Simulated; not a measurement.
Results of PBE0 form with 35 % exact exchange (plane waves, PAW) for GeSiC2 (model structure, started from the AlGaN2 type, P-4m2, No. 115, 4 atoms in the cell).

Numerical settings: plane-wave cutoff 460 eV, 8×8×6 k mesh (along the axes of the cell as run), Fermi–Dirac smearing 0.01 eV, scalar-relativistic PAW data made under PBE.

Cell (relaxed with PBEsol):

C₂GeSi is taken in the tetragonal space group P-4m2 (No. 115), Pearson symbol tP4. Lattice parameters: a = 3.156 Å, b = 3.156 Å, c = 4.453 Å, α = 90.00°, β = 90.00°, γ = 90.00°. Ge on 1c sees 4 C at 1.967 Å (tetrahedral). Si on 1a is coordinated by 4 C at 1.897 Å (tetrahedral). C on 2g is surrounded by 2 Si at 1.897 Å and 2 Ge at 1.967 Å (tetrahedral). (Neighbours: up to the widest gap in distance over summed covalent radii, below 1.35, at either atom.)

Q: Predict the band gap and smallest direct gap on the k points sampled.

A: 
* **band gap**: 3.64 eV (on the SCF k mesh) (indirect)
* **smallest direct gap on the k points sampled**: 3.96 eV

Note: the relaxation could raise the start's symmetry but not lower it, so the cell can be a saddle point; cell and atoms aren't relaxed at this level (largest force component 0.08 eV/Å, pressure -3.0 GPa).

Spin–orbit coupling is not included.

Cost on a shared machine: around 5 core-minutes (rough).

A model structure was made by putting elements into a prototype or built by hand; it is no filed structure, need not be a known phase, and can be a saddle point held by its symmetry.
